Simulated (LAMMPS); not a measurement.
MD of Si (diamond structure) at zero pressure, 1728 atoms, as a liquid; each row is its own run.

All values are model results, not measurements: classical MD, pair style tersoff/mod/c, file Si.tersoff.modc; code LAMMPS.

```
T (K)  D(Si) (cm²/s)
-----  -------------
1520         4.55e-6
1690         1.02e-5
1860         2.01e-5
2110         4.05e-5
2700        0.000113
```

### Question
Fit an Arrhenius law, ln y = a + b / x, to these rows (x is the first column, y the second) and predict the run at x = 2360.

### Answer
Least squares gives a = -4.8734 and b = -11190. The slope times kB gives an activation energy of 0.96 eV. At x = 2360 the fit predicts 6.68e-5 cm²/s. The run itself gave (6.9 ± 0.2) × 10^-5 cm²/s, so the fit is 3 % low.

Caution (row 1520): enthalpy drifts during the constant-pressure average: a transition or slow ageing; fluctuation values are void.

Caution (rows 1520; 1690): this liquid lies under the melting point of about 1770 K that Si.tersoff.modc gives, so it is undercooled.

Errors of D are the spread over four groups of atoms in one short run; a floor of about 5 %, a picked value, is safer.
